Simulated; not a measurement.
SiC (zinc blende, 3C), cut as [112] wire, round, centred on channel, 0.63 nm across, its surface passivated with hydrogen; geometry relaxed with PBE. The relaxation kept the symmetry of its start, so a lower minimum of less symmetry isn't excluded. The period along the axis is held at the bulk value. With PBE the gap on the k-mesh of the run is 4.11 eV. k-points: Γ-centred 1×1×5 mesh; occupations: Fermi-Dirac, 0.020 eV; spin polarisation not allowed. No spin-orbit coupling.

Task: What gap does the program with HSE06 give on the same geometry and mesh?

Result: 5.20 eV, wider by 1.08 eV.
